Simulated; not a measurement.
A computed series for TaSi2: response to strain

Base system: TaSi$_{2}$ (space group P6_222, No. 180; a = 4.803 Å, c = 6.603 Å). Axes: x lies along a and z along c of the hexagonal cell.

Strains are applied to the cell and any free atomic positions relax; under biaxial strain the out-of-plane vector relaxes too; under stress the whole cell relaxes.

All numbers come from an electronic-structure code, PBE, PAW, cutoff 420 eV, no spin-orbit coupling.

Notes on the quantities. pressure: mean of the normal stresses, compression positive.

| case | volume per atom | pressure |
|---|---|---|
| base | 14.66 Å³ | 0.0 GPa |
| biaxial strain −3.38 %, plane normal [001], relaxed out of plane | 13.89 Å³ | 10.5 GPa |
| biaxial strain −1.75 %, plane normal [001], relaxed out of plane | 14.25 Å³ | 5.1 GPa |
| biaxial strain +1.59 %, plane normal [001], relaxed out of plane | 15.04 Å³ | -3.9 GPa |
| biaxial strain +2.28 %, plane normal [001], relaxed out of plane | 15.21 Å³ | -5.4 GPa |
| isotropic strain −0.29 % | 14.53 Å³ | 1.6 GPa |
| uniaxial strain ε_yy = −1.01 % | 14.51 Å³ | ___ |
| uniaxial stress, 2 GPa tension along x | 14.72 Å³ | – |

Q: Complete the table.

A: 
- uniaxial strain ε_yy = −1.01 %, pressure: 1.8 GPa

Without a gap, meshes like the base's 11×11×7 leave anisotropic stresses uncertain by several tenths of a GPa, and small strain energies with them. Beyond what the load breaks, stability against distortions was not tested. All final runs are without spin polarisation. An odd electron count without spin: TaSi2.
